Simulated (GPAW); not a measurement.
Worked example: self-consistent single point of simple cubic Sb with every second layer of atoms removed (1 atom in the cell) in GPAW. Simple cubic is not antimony's ambient phase, which is rhombohedral.

Method of the run: LDA (Perdew-Wang 92), GPAW PAW datasets LDA (gpaw-data 1.0.1) (plane waves; GPAW).

The change in words: 2 x 1 x 1 supercell, one of its two Sb atoms taken out, nothing relaxed; kpts: 9 9 9 → 5 9 9. This leaves flat square sheets of Sb 6.15 Å apart, not an isolated vacancy. Reference geometry:
```
Sb
1.0
    3.07409     0.00000     0.00000
    0.00000     3.07409     0.00000
    0.00000     0.00000     3.07409
Sb
1
Direct
  0.00000   0.00000   0.00000
```

Reference input (self-consistent single point, DFT LDA (Perdew-Wang 92), plane waves, GPAW PAW datasets LDA (gpaw-data 1.0.1)): mode = pw; ecut = 550 eV; xc = LDA; kpts = 9 9 9; mesh shift (steps) = 0 0 0; occupations.name = methfessel-paxton; occupations.width = 0.1 eV; occupations.order = 0; nbands = -7; convergence.density = 1e-05 e/electron; convergence.energy = 1e-05 eV/electron; symmetry.symmorphic = false. This run's input differs from it in these lines:

```diff
@@ -5,6 +5,6 @@
 atoms = Atoms(['Sb'],
-              cell=[[3.074090, 0.000000, 0.000000],
+              cell=[[6.148180, 0.000000, 0.000000],
                     [0.000000, 3.074090, 0.000000],
                     [0.000000, 0.000000, 3.074090]],
-              scaled_positions=[[0.000000, 0.000000, 0.000000]],
+              scaled_positions=[[0.500000, 0.000000, 0.000000]],
               pbc=True)
@@ -13,3 +13,3 @@
             xc='LDA',
-            kpts=(9, 9, 9),
+            kpts=(5, 9, 9),
             occupations={'name': 'methfessel-paxton', 'width': 0.1, 'order': 0},
```

The program printed (abridged):

```
     iter     time        total  log10-change:
                         energy   eigst   dens
iter:   1 --:--:--    -4.260237
iter:   2 --:--:--    -4.278215   -0.80  -1.84
iter:   3 --:--:--    -4.274255   -2.08  -1.87
iter:   4 --:--:--    -4.275586   -2.57  -2.16
iter:   5 --:--:--    -4.274787   -4.02  -2.65
iter:   6 --:--:--    -4.274552   -3.91  -2.79
iter:   7 --:--:--    -4.274352   -5.26  -3.21
iter:   8 --:--:--    -4.274278   -4.93  -3.41
iter:   9 --:--:--    -4.274271c  -5.54  -3.54
iter:  10 --:--:--    -4.274259c  -6.94  -4.10
iter:  11 --:--:--    -4.274259c  -6.49  -4.31
iter:  12 --:--:--    -4.274259c  -7.66c -4.27
iter:  13 --:--:--    -4.274260c  -7.79c -4.80
iter:  14 --:--:--    -4.274260c  -9.48c -5.06c
Converged after 14 iterations.

Dipole moment: (0.000000, 0.000000, -0.000000) |e|*Ang

Energy contributions relative to reference atoms: (reference = -176132.436306)

Kinetic:         -5.663438
Potential:       +3.901371
External:        +0.000000
XC:              -2.697574
Entropy (-ST):   -0.007480
Local:           +0.189122
SIC:             +0.000000
--------------------------
Free energy:     -4.278000
Extrapolated:    -4.274260

Showing only first 2 kpts
 Kpt  Band  Eigenvalues  Occupancy
  0     5    -10.27988    2.00000
  0     6     -1.46949    2.00000
  0     7      3.64340    0.00000
  0     8      5.40365    0.00000

  1     5    -10.09618    2.00000
  1     6     -1.28601    2.00000
  1     7      3.56592    0.00000
  1     8      3.84762    0.00000

Fermi level: 0.72431

No gap
No difference between direct/indirect transitions
Energy (eV): -4.27426

Forces in eV/Ang:
  0 Sb    0.00000    0.00000    0.00000

Stress tensor:
     0.002677     0.000000     0.000000
     0.000000     0.032429     0.000000
     0.000000     0.000000     0.032429
Stress (GPa, Voigt): [0.4289 5.1957 5.1957 0.     0.     0.    ]
```

The run converged in 14 iterations. GPAW prints stress with tension positive. Against the reference run the free energy rises by 802 meV/atom, which is the cost of pulling the crystal apart into these sheets, not a vacancy formation energy.

The starting cell comes from a database of computed structures (which also holds hypothetical and non-ambient phases and stackings), without a prior relaxation at this level. Its lattice was rescaled by up to half a per cent.

Cost on one core of a shared machine: roughly 30 s.
